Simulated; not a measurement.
Defect calculation: Ca interstitial in graphite

Computed with PBE-D3(BJ), PAW (plane waves to 420 eV). Cell and caveats: 64-site cell (4×4×1, two layers thick), held at the size and shape of pure graphite, so the layers can't freely move apart around Ca, which raises E_f; 3×3×4 Γ-centred k-points; start: void with 7C nearest; not converged in cell size; relaxed from one start, so a lower configuration may exist.

Neighbours after relaxation, in Å: of the Ca atom (the six nearest): C 2.32, C 2.32, C 2.38, C 2.38, C 2.41, C 2.41.

Formation energies E_f are those of the neutral cell. Chemical conditions: host crystal and elements as references (Δμ(Ca) = 0.00 eV; Ca taken from its element, since no compound that bounds it was computed at this level; only phases computed here count, gases as isolated molecules at 0 K). Reference phases: Ca: fcc Ca.

The name describes the start; the neighbours show where the atoms ended.

```json
[
 {"charge": "0", "moment (μB)": "not spin-polarised", "point group": "Ci", "largest move off a lattice site (Å)": "0.50", "E_f, host crystal and elements as references (eV)": "1.87"}
]
```

Point groups are those of the whole cell at tolerances of 0.03 and 0.1 Å ("near" where only the looser one holds); none is given for unsettled states.
